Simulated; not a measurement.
**NbP (0 0 1) on silicon (0 0 1) (film strained to the substrate, started from cuts of the bulks and a machine-learned relaxation; slabs Si48 and Nb20P20, which can lie off the formulas)**

A periodic stack without vacuum, NbP (0 0 1) on silicon (0 0 1) (film strained to the substrate, started from cuts of the bulks and a machine-learned relaxation; slabs Si48 and Nb20P20, which can lie off the formulas): substrate slab Si48, film Nb20P20, surface cells [[2, 0], [2, 2]] and [[-2, 1], [-1, -2]], film strained by +3.4 and +3.4 %, outermost planes Si/Si and P/Nb as cut, which need not be the usual terminations and can put a slab off its formula.

The start was prepared with a machine-learned potential, and the result is one local minimum, with the in-plane cell held and forces under 0.04 eV/Å; the film can end far from its bulk form.

The numbers are results of PBE (plane waves to 420 eV, PAW), not measurements. Scalar-relativistic, without spin–orbit coupling; the runs are not spin-polarised; PBE gaps are too small against experiment. Its k-point mesh 4×4×1, Fermi–Dirac width 0.05 eV.

```
Property                                                                                                                  Value
--------------------------------------------------------------------------------  ---------------------------------------------
interface area                                                                                                          59.8 Å²
period                                                                                                                  27.75 Å
heights between the nearest atoms of the two slabs at the two interfaces                                       1.35 and -0.01 Å
Nb–Si contacts across the interfaces within 1.22 times the sum of covalent radii                                25, mean 2.72 Å
P–Si contacts across the interfaces within 1.22 times the sum of covalent radii                                  7, mean 2.32 Å
estimate of the barrier                                                           withheld, since the two interfaces are unlike
```

```yaml
crystal:
  lattice:
    - [7.73417, 0.00103, -0.16090]
    - [0.00045, 7.73545, 0.06853]
    - [-0.55706, 3.47578, 27.80038]
  atoms:
    - { symbol: Si, position: [0.96577, 0.96163, 0.02900] }
    - { symbol: Si, position: [0.51848, 0.00559, 0.05937] }
    - { symbol: Si, position: [0.98898, 0.50112, 0.06968] }
    - { symbol: Si, position: [0.50287, 0.50163, 0.06739] }
    - { symbol: Si, position: [0.22467, 0.11580, 0.05170] }
    - { symbol: Si, position: [0.57291, 0.80836, 0.98268] }
    - { symbol: Si, position: [0.20360, 0.59407, 0.01368] }
    - { symbol: Si, position: [0.76385, 0.39706, 0.01644] }
    - { symbol: Si, position: [0.79227, 0.19898, 0.15908] }
    - { symbol: Si, position: [0.29200, 0.21969, 0.16683] }
    - { symbol: Si, position: [0.77489, 0.71353, 0.16099] }
    - { symbol: Si, position: [0.26490, 0.72779, 0.15686] }
    - { symbol: Si, position: [0.05206, 0.22506, 0.11281] }
    - { symbol: Si, position: [0.52320, 0.22579, 0.11415] }
    - { symbol: Si, position: [0.99950, 0.76233, 0.10602] }
    - { symbol: Si, position: [0.51853, 0.73883, 0.11214] }
    - { symbol: Si, position: [0.04287, 0.91462, 0.25998] }
    - { symbol: Si, position: [0.54439, 0.91492, 0.25982] }
    - { symbol: Si, position: [0.04522, 0.41851, 0.25986] }
    - { symbol: Si, position: [0.54761, 0.42136, 0.25765] }
    - { symbol: Si, position: [0.28508, 0.93966, 0.21116] }
    - { symbol: Si, position: [0.78669, 0.93450, 0.21118] }
    - { symbol: Si, position: [0.28556, 0.45757, 0.21021] }
    - { symbol: Si, position: [0.79363, 0.43485, 0.20782] }
    - { symbol: Si, position: [0.81027, 0.12162, 0.35686] }
    - { symbol: Si, position: [0.31168, 0.11711, 0.35713] }
    - { symbol: Si, position: [0.80799, 0.61720, 0.35941] }
    - { symbol: Si, position: [0.30918, 0.62370, 0.35799] }
    - { symbol: Si, position: [0.05385, 0.14245, 0.30823] }
    - { symbol: Si, position: [0.55197, 0.14598, 0.30728] }
    - { symbol: Si, position: [0.04953, 0.64417, 0.30977] }
    - { symbol: Si, position: [0.55465, 0.64202, 0.30909] }
    - { symbol: Si, position: [0.06475, 0.82179, 0.45630] }
    - { symbol: Si, position: [0.57777, 0.82995, 0.45918] }
    - { symbol: Si, position: [0.08421, 0.31554, 0.45631] }
    - { symbol: Si, position: [0.56829, 0.32480, 0.45347] }
    - { symbol: Si, position: [0.31725, 0.84799, 0.40939] }
    - { symbol: Si, position: [0.81140, 0.84879, 0.40653] }
    - { symbol: Si, position: [0.31575, 0.34682, 0.40415] }
    - { symbol: Si, position: [0.82058, 0.34158, 0.40814] }
    - { symbol: Si, position: [0.82955, 0.13956, 0.55173] }
    - { symbol: Si, position: [0.32902, 0.99025, 0.55550] }
    - { symbol: Si, position: [0.85542, 0.45726, 0.55159] }
    - { symbol: Si, position: [0.36180, 0.54159, 0.55037] }
    - { symbol: Si, position: [0.06968, 0.04241, 0.50754] }
    - { symbol: Si, position: [0.57670, 0.06452, 0.50780] }
    - { symbol: Si, position: [0.09343, 0.54607, 0.50419] }
    - { symbol: Si, position: [0.60317, 0.54546, 0.50332] }
    - { symbol: Nb, position: [0.56313, 0.35514, 0.88058] }
    - { symbol: Nb, position: [0.76163, 0.95732, 0.88174] }
    - { symbol: Nb, position: [0.16266, 0.15704, 0.88107] }
    - { symbol: Nb, position: [0.36464, 0.75727, 0.88175] }
    - { symbol: Nb, position: [0.96794, 0.55605, 0.88115] }
    - { symbol: Nb, position: [0.48028, 0.50468, 0.97692] }
    - { symbol: Nb, position: [0.68758, 0.11060, 0.98122] }
    - { symbol: Nb, position: [0.06385, 0.31380, 0.98233] }
    - { symbol: Nb, position: [0.26684, 0.92469, 0.98290] }
    - { symbol: Nb, position: [0.88526, 0.69992, 0.97965] }
    - { symbol: P, position: [0.67305, 0.63785, 0.91128] }
    - { symbol: P, position: [0.87050, 0.24109, 0.91351] }
    - { symbol: P, position: [0.26419, 0.43452, 0.91434] }
    - { symbol: P, position: [0.46436, 0.04863, 0.91467] }
    - { symbol: P, position: [0.06973, 0.84163, 0.91448] }
    - { symbol: P, position: [0.89298, 0.59058, 0.62034] }
    - { symbol: P, position: [0.21649, 0.10024, 0.61702] }
    - { symbol: P, position: [0.29664, 0.36402, 0.61661] }
    - { symbol: P, position: [0.75349, 0.07651, 0.63143] }
    - { symbol: P, position: [0.38984, 0.73601, 0.60429] }
    - { symbol: Nb, position: [0.64713, 0.76248, 0.67567] }
    - { symbol: Nb, position: [0.82982, 0.34105, 0.68375] }
    - { symbol: Nb, position: [0.20718, 0.56748, 0.67450] }
    - { symbol: Nb, position: [0.45431, 0.14575, 0.68104] }
    - { symbol: Nb, position: [0.02879, 0.95916, 0.68438] }
    - { symbol: Nb, position: [0.74753, 0.50511, 0.77979] }
    - { symbol: Nb, position: [0.95385, 0.10564, 0.78226] }
    - { symbol: Nb, position: [0.34959, 0.30766, 0.77881] }
    - { symbol: Nb, position: [0.54644, 0.89859, 0.78285] }
    - { symbol: Nb, position: [0.15121, 0.70768, 0.78091] }
    - { symbol: P, position: [0.54237, 0.44180, 0.71000] }
    - { symbol: P, position: [0.73900, 0.02209, 0.72002] }
    - { symbol: P, position: [0.13473, 0.24256, 0.71316] }
    - { symbol: P, position: [0.34460, 0.83520, 0.71125] }
    - { symbol: P, position: [0.93882, 0.64633, 0.71411] }
    - { symbol: P, position: [0.45211, 0.58605, 0.81324] }
    - { symbol: P, position: [0.65350, 0.18923, 0.81309] }
    - { symbol: P, position: [0.05499, 0.39214, 0.81278] }
    - { symbol: P, position: [0.25601, 0.99107, 0.81356] }
    - { symbol: P, position: [0.85550, 0.78911, 0.81429] }
```
